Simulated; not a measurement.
Worked example: self-consistent single point of AlB₂ (P6/mmm, 3 atoms in the cell) in the unnamed code

Method: PBE (plane waves, PAW; the unnamed code).

The input file:

Unnamed-code input:
```yaml
crystal:
  lattice:
    - [2.98930600, 0.00000000, 0.00000000]
    - [-1.49465300, 2.58881500, 0.00000000]
    - [0.00000000, 0.00000000, 3.26025600]
  atoms:
    - { symbol: Al, position: [0.00000000, 0.00000000, 0.00000000] }
    - { symbol: B, position: [0.66666700, 0.33333300, 0.50000000] }
    - { symbol: B, position: [0.33333300, 0.66666700, 0.50000000] }
basis:
  ecutwfc: 30.9 Ry
kpoints:
  mp_grid:
    grid: [17, 17, 13]
hamiltonian:
  xc: pbe
  pseudopotentials:
    kind: paw
scf:
  occupations:
    method: fermi_dirac
    width: 0.0037 Ry
output:
  forces: true
  eigenvalues: true
  stress: true
```

Output, abridged:

```
WARN the atoms were moved onto the symmetric positions of the space group found under crystal.symmetry.tolerance 1.0e-5 (fractional …
WARN dft: RAYON_NUM_THREADS=1 ignored (pool sized by the plan → 1); use --threads N
Pseudopotentials: kind: paw
Pseudopotential: Al, paw, valence charge 3
Pseudopotential: B, paw, valence charge 3
Crystal: 3 atoms, lattice volume = 25.230 Å³
Basis set: ecut = 420.4159175005146 eV, 491 PW (Γ), exchange–correlation on 40×40×48 points (8 copies of the dense FFT grid, shifted against one another)
Bands: 9, of which v1, the nominal top of the filled ones, is band 5 counted from 1 (4 counted from 0)
Symmetry: 24 space group operations
Space group: P6/mmm (ITA 191), of the structure as read, at distance tolerance 2.9e-5 Å
k-points: 231 of 3757
Initial density: superposition of atomic densities (neutral atoms: chi_scale 0, normalization atom), corrected by the library's trained network
Initial wavefunctions: pseudopotential atomic-orbital guess
Eigensolver: davidson
Functional: x = pbe(κ = 0.804, μ = 0.2195149727645171), c = pbe(β = 0.06672455060314922)
SCF iter   1: F=—  HF=-849.457168 eV  |F-HF|=—  |Δ(HF+E_count)|=         —  Δρ=2.91e-3  dr2=2.16e-3  ethr=1.77e-3  ⟨swp⟩=5.4  Hψ=14145  notcnv=0
all-band conjugate gradients solve this SCF's bands
preconditioner: auto → none
SCF iter   2: F=—  HF=-849.456972 eV  |F-HF|=—  |Δ(HF+E_count)|=   1.95e-4  Δρ=1.67e-3  dr2=7.42e-4  ethr=2.40e-5  ⟨swp⟩=1.2  Hψ=4006  notcnv=0  defer=1
SCF iter   3: F=—  HF=-849.456830 eV  |F-HF|=—  |Δ(HF+E_count)|=   1.42e-4  Δρ=1.65e-4  dr2=1.11e-5  ethr=8.24e-6  ⟨swp⟩=2.0  Hψ=3027  notcnv=0  defer=1
SCF iter   4: F=—  HF=-849.456777 eV  |F-HF|=—  |Δ(HF+E_count)|=   5.34e-5  Δρ=4.95e-5  dr2=3.71e-7  ethr=1.24e-7  ⟨swp⟩=2.1  Hψ=2778  notcnv=0  defer=1
iter 5 did not close the SCF: its close was put off for the readings that it lacked (scf_convergence_deferred on its scf_iter line)
SCF iter   5: F=-849.456777 eV  HF=-849.456777 eV  |F-HF|=1.35e-9  |Δ(HF+E_count)|=   3.82e-8  Δρ=6.59e-6  dr2=5.41e-9  ethr=4.12e-9  ⟨swp⟩=2.5  Hψ=3009  notcnv=0  defer=1
SCF iter   6: F=-849.456777 eV  HF=-849.456777 eV  |F-HF|=2.61e-11  |Δ(HF+E_count)|=   2.25e-9  Δρ=7.74e-7  dr2=6.08e-11  ethr=6.01e-11  ⟨swp⟩=2.5  Hψ=8533  notcnv=0
SCF 1 converged in 6 iterations: F = -849.456777 eV  dr2 = 6.08e-11
SCF converged after 6 iterations
Free energy (F): -849.456777 eV
Harris-Foulkes:  -849.456777 eV  (|F-HF|=2.61e-11)
Internal energy: -849.453293 eV  (E = F + TS)
E sigma→0 (E₀):  -849.455035 eV
Entropy (-TS):   -0.003484 eV (-1.161 meV/atom)
Fermi energy:    12.038130 eV
--- Per-component energies (eV) ---
  E_band       = 45.405744
  E_kinetic    = 128.133839
  E_local      = -30.758083  (includes V_loc(G=0)·N_el)
  E_nonlocal   = 31.644103
  E_hartree    = 17.220490
  E_xc         = -106.910829
  E_vxc        = -109.163790  (∫ρ·V_xc dr)
  E_paw        = -624.449813  (= ΣΔE_a)
  E_vpaw       = -8.891315  (= ΣTr[D̂ρ^β])
  E_aug_tail   = -0.000009  (compensation charges beyond the density's cutoff)
  E_ewald      = -264.332991
  E_smearing   = -0.003484  (= −TS)
  E_closure    = 0.000000  (closes the sum)
  Σ components = -849.456777   (vs F -849.456777, Δ=0.00e0)
--- Forces (eV/Å), atoms counted from 1 ---
  atom   1  Al    -0.00000000     0.00000000     0.00000000
   [... zero for the other atoms too ...]
  max |Σ_I F_I| component: 1.85e-17 eV/Å
--- Stress (GPa, compression-positive) ---
        4.636055       0.000000       0.000000
        0.000000       4.636055       0.000000
        0.000000       0.000000       2.645943
  P = ⅓ Tr σ = 3.9727 GPa (39.727 kbar)
  The stress holds the Pulay correction. Without it, at fixed plane waves, as pw.x and ABINIT print it: P = 3.7181 GPa
--- Band table (eV; the first three rows and the last of 231) ---
  k-point 0: bands = ["-3.9003", "6.7393", "10.3948", "10.3948", "11.3167", "15.4458", "15.4458", "19.0719", "21.2977"]
  k-point 1: bands = ["-3.8317", "6.1468", "10.4282", "10.4282", "12.0414", "15.4928", "15.4928", "19.0330", "21.3575"]
  k-point 2: bands = ["-3.6277", "4.9386", "10.5227", "10.5227", "13.6438", "15.6297", "15.6297", "18.9311", "21.4719"]
  k-point 230: bands = ["3.2698", "3.3772", "4.2686", "6.4369", "7.1320", "10.6289", "20.7220", "23.0487", "23.5704"]
```

The run converged in 6 iterations.

The starting cell comes from a database of computed structures (which also holds hypothetical and non-ambient phases and stackings), without a prior relaxation at this level. Its lattice was rescaled by a random factor within 2.5 % of one. With a pressure of about 4 GPa the cell is away from its equilibrium volume at this level. The unnamed code's pressure includes its estimate of the finite-basis (Pulay) stress.
